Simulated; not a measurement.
Base system: As in the A7 type structure (space group R-3m, No. 166; a = 3.7591 Å, c = 10.7349 Å (hexagonal axes); layered).

Method: r2SCAN+rVV10 (plane waves to 500 eV, PAW, no spin-orbit coupling), earlier PAW set.

For the base:

```
Property            Value
---------------  --------
Volume per atom  21.89 Å³
```

It is then changed as follows: full substitution As → Ru, then cell and atoms are relaxed.

What happens to the volume per atom?

The volume per atom decreases by 6.559 Å³, from 21.89 Å³ to 15.34 Å³.

No phonon test of stability was made. As relaxed here, Ru is a hypothetical phase, not in the database extracts checked. The final runs are not spin-polarised. Ru (to Pm-3m) changed shape or symmetry markedly on relaxing and may have left the parent's structure type.

The program is a quantum-chemistry and plane-wave code.
